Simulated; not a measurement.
The parent structure is TiPbO3 in the cubic perovskite structure (space group Pm-3m, No. 221; a = 3.935 Å).

Modification: hydrostatic tension (P = −2 GPa).

Levels (PAW): r2SCAN (500 eV, spin-orbit coupling left out); HSE06 (420 eV, no spin-orbit coupling).

The geometry is relaxed with r2SCAN.

* **r2SCAN lowest conduction level above the VBM at special points**: Γ 1.93 eV; X 1.94 eV; M 3.59 eV

Question: How does going to HSE06 change the lowest conduction level above the VBM at special points?

Answer: The lowest conduction level above the VBM at special points goes from Γ 1.93 eV; X 1.94 eV; M 3.59 eV to Γ 2.75 eV; X 2.76 eV; M 4.61 eV.

Higher levels are single points at the geometry relaxed with the first level. HSE06 gaps are upper bounds (no full band path). Relaxations keep the symmetry of their start, so a distortion to a lower symmetry or another phase is not found. Run without spin polarisation: TiPbO3.
